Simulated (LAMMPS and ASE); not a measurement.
Interatomic potentials scored against PBE on 6 thermal frames of Mo (bcc), 54 atoms, from CHGNet MD at 300 K and 0 GPa (started from the crystal; by its diffusion the run was solid).

Reference: DFT, PBE, plane waves, the unnamed code's default PAW set, run with the unnamed code at one k-point, whose own sampling error enters the misses (most for metals); rms force 0.85 eV/Å, static pressure -1.1 GPa, which carries the basis error of a finite cutoff. Potentials ran in LAMMPS and ASE. The frames were drawn by MD with CHGNet 0.3.0, so they lie where that potential goes, which can favour it. The MPtrj networks were trained on PBE and PBE+U, and their training set holds relaxations of crystals, many of these compositions among them. Potentials trained on another functional, or fitted to measurement, also carry the gap between that and the reference.

- CHGNet 0.3.0: CHGNet 0.3.0, trained on MPtrj (PBE and PBE+U)
- MoS.rebomos: classical MD, LAMMPS pair style rebomos, file MoS.rebomos (outside the ground it was made for)
- fitted Lennard-Jones: Lennard-Jones 12-6 pair potential, with sigma and epsilon fitted to these very forces
- SNAP Mo_Chen_PRM2017.snap: classical MD, LAMMPS pair style snap, file Mo_Chen_PRM2017.snap
- SevenNet-0: SevenNet-0, trained on MPtrj
- CHGNet r2SCAN: CHGNet transfer-learned on r2SCAN data
- MEAM library.meam-Mo: classical MD, LAMMPS pair style meam, file library.meam (library.meam-Mo)
- SNAP Mo_Zuo_JPCA2020.quadratic.snap: classical MD, LAMMPS pair style snap, file Mo_Zuo_JPCA2020.quadratic.snap
- SNAP Mo_Zuo_JPCA2020.snap: classical MD, LAMMPS pair style snap, file Mo_Zuo_JPCA2020.snap
- MEAM MoCoNiVFeAlCr_2nn.meam: classical MD, LAMMPS pair style meam, file MoCoNiVFeAlCr_2nn.meam
- SevenNet-l3i5: SevenNet-l3i5, trained on MPtrj

Problem. Which of these can stand in for the reference forces here, and which do worse than predicting no force at all?

Solution. Best of all: SNAP Mo_Zuo_JPCA2020.quadratic.snap, 17 % of the rms force. Best of those that run as cheap classical or fitted potentials: SNAP Mo_Zuo_JPCA2020.quadratic.snap, 17 %. Within 20 %: SNAP Mo_Zuo_JPCA2020.quadratic.snap, SNAP Mo_Zuo_JPCA2020.snap. Worse than zero force: none. All, as per cent of the rms force: SNAP Mo_Zuo_JPCA2020.quadratic.snap 17, SNAP Mo_Zuo_JPCA2020.snap 19, SNAP Mo_Chen_PRM2017.snap 26, MoS.rebomos 40, SevenNet-l3i5 48, fitted Lennard-Jones 53, MEAM library.meam-Mo 59, CHGNet 0.3.0 60, SevenNet-0 61, CHGNet r2SCAN 75, MEAM MoCoNiVFeAlCr_2nn.meam 98.

Caution: the potential MEAM library.meam-Mo is a first-neighbour MEAM set with a 4 Å cutoff, used here without a parameter file and away from the static properties it was fitted to.
